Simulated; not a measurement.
Starting structure for Zr on the 1x1 (111) surface of rock-salt TiN (cut with top plane N), one in a 2x1 cell, started at the site 'hollow N-N-N-Ti-Ti-Ti over N at depth 2.3 Å'.

Host crystal: rock-salt TiN, a metal or without a clear band gap (PBE).

```yaml
crystal:
  lattice:
    - [6.00603, 0.00000, 0.00000]
    - [-1.50151, 2.60069, 0.00000]
    - [0.00000, 0.00000, 26.50000]
  atoms:
    - { symbol: N, position: [0.33333, 0.33333, 0.37010] }
    - { symbol: N, position: [0.83333, 0.33333, 0.37010] }
    - { symbol: Ti, position: [0.16667, 0.66667, 0.39923] }
    - { symbol: Ti, position: [0.66667, 0.66667, 0.39923] }
    - { symbol: N, position: [0.00000, 0.00000, 0.45713] }
    - { symbol: N, position: [0.50000, 0.00000, 0.45713] }
    - { symbol: Ti, position: [0.33333, 0.33333, 0.50000] }
    - { symbol: Ti, position: [0.83333, 0.33333, 0.50000] }
    - { symbol: N, position: [0.16667, 0.66667, 0.54287] }
    - { symbol: N, position: [0.66667, 0.66667, 0.54287] }
    - { symbol: Ti, position: [0.00000, 0.00000, 0.60077] }
    - { symbol: Ti, position: [0.50000, 0.00000, 0.60077] }
    - { symbol: N, position: [0.33333, 0.33333, 0.62990] }
    - { symbol: N, position: [0.83333, 0.33333, 0.62990] }
    - { symbol: Zr, position: [0.16667, 0.66667, 0.71291] }
```

All values below come from PBE (plane waves to 420 eV, PAW).

Slab: 15 atoms, 6.9 Å thick at the start under the adsorbate (thin: gaps and levels are the slab's own); k 5x10x1, smearing 0.1 eV, dipole-corrected; 6 atoms held, the rest relaxed; held to the start's symmetry, so lower structures may exist; spin-polarised, no spin-orbit, no U, no dispersion correction. Held atoms (counted from 1): 1, 2, 3, 4, 5, 6.

Question: Which atoms move most when this structure relaxes, how far, and what energy is gained?

Answer: the energy falls by 3.68 eV. The run ends with a moment of 0.7 μB a cell. At the end it is bonded to 3 N + 3 Ti. In PBE it is, or lies within 0.03 eV of, the lowest of the starts that converged. Moves over a fifth of the largest (Å, atoms counted from 1):

```csv
atom,Δx,Δy,Δz
Zr15,-0.13,-0.07,-0.80
Ti11,-0.04,-0.03,-0.28
N13,-0.02,-0.01,0.27
N14,0.02,0.01,0.18
```

Path of the relaxation:

```tsv
step	E − E_final (eV)	largest force component (eV/Å)
1	3.677	3.197
2	2.595	3.018
3	1.581	2.971
4	0.397	1.983
5	0.055	0.846
7	0.001	0.090
8	0.000	0.049
9	0.000	0.012
```
